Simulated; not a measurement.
# Response to strain in CaS

Base system: CaS in the rock salt structure (space group Fm-3m, No. 225; a = 5.7120 Å). Axes: x, y, z lie along the cube axes.

Strains are applied to the cell and any free atomic positions relax.

Method: PBE (PAW; 420 eV plane waves; no spin-orbit coupling).

Notes on the quantities. energy relative to the base: free energy F; pressure: mean of the normal stresses, compression positive.

```tsv
case	smallest direct gap	band gap	energy relative to the base	pressure
base	3.18 eV	2.38 eV	0 meV/atom	-0.01 GPa
uniaxial strain ε_zz = −3.00 %	…	…	…	…
uniaxial strain ε_zz = −2.00 %	3.12 eV	2.32 eV	+3.9 meV/atom	1.25 GPa
uniaxial strain ε_zz = −1.00 %	3.15 eV	2.35 eV	+0.9 meV/atom	0.59 GPa
uniaxial strain ε_zz = −0.50 %	3.17 eV	2.37 eV	+0.2 meV/atom	0.28 GPa
uniaxial strain ε_zz = +0.50 %	3.18 eV	2.39 eV	+0.2 meV/atom	-0.29 GPa
uniaxial strain ε_zz = +1.00 %	3.18 eV	2.40 eV	+0.9 meV/atom	-0.55 GPa
uniaxial strain ε_zz = +1.50 %	3.18 eV	2.41 eV	+1.9 meV/atom	-0.80 GPa
uniaxial strain ε_zz = +2.00 %	3.17 eV	2.42 eV	+3.3 meV/atom	-1.04 GPa
uniaxial strain ε_zz = +3.00 %	3.17 eV	2.44 eV	+7.1 meV/atom	-1.48 GPa
```

Task: Complete the table.

Result: 
- uniaxial strain ε_zz = −3.00 %, smallest direct gap: 3.09 eV
- uniaxial strain ε_zz = −3.00 %, band gap: 2.28 eV
- uniaxial strain ε_zz = −3.00 %, energy relative to the base: +9.1 meV/atom
- uniaxial strain ε_zz = −3.00 %, pressure: 1.98 GPa

No phonon test of stability was made.
